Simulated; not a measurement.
## A computed series for CsPbCl3: response to strain

Take CsPbCl3 in the cubic perovskite structure (space group Pm-3m, No. 221; a = 5.521 Å) as the base. Axes: x, y, z lie along the cube axes.

Strains are applied to the cell and any free atomic positions relax; under biaxial strain the out-of-plane vector relaxes too.

Level of theory: plane-wave PAW DFT at the LDA level (unnamed code 420 eV), no spin-orbit coupling.

Notes on the quantities. energy relative to the base: free energy F.

```json
[
 {"change": "base", "band gap": "1.53 eV", "ratio −ε⊥/ε∥": "–", "energy relative to the base": "0 meV/atom"},
 {"change": "biaxial strain −2.50 %, plane normal [111], relaxed out of plane", "band gap": "1.39 eV", "ratio −ε⊥/ε∥": "1.55", "energy relative to the base": "+2.8 meV/atom"},
 {"change": "biaxial strain −2.00 %, plane normal [111], relaxed out of plane", "band gap": "1.41 eV", "ratio −ε⊥/ε∥": "1.55", "energy relative to the base": "+1.8 meV/atom"},
 {"change": "biaxial strain −1.50 %, plane normal [111], relaxed out of plane", "band gap": "1.44 eV", "ratio −ε⊥/ε∥": "1.54", "energy relative to the base": "+1.0 meV/atom"},
 {"change": "biaxial strain −1.00 %, plane normal [111], relaxed out of plane", "band gap": "1.47 eV", "ratio −ε⊥/ε∥": "1.52", "energy relative to the base": "+0.4 meV/atom"},
 {"change": "biaxial strain −0.50 %, plane normal [111], relaxed out of plane", "band gap": "1.50 eV", "ratio −ε⊥/ε∥": "–", "energy relative to the base": "+0.1 meV/atom"}
]
```

Spin-orbit coupling, missing from the scalar runs, can matter with Pb. No phonon test of stability was made. Many cubic perovskites are stable only at high temperature; tilts and polar distortions were not tested. This is not the structure that CsPbCl3 has at room temperature and ambient pressure.
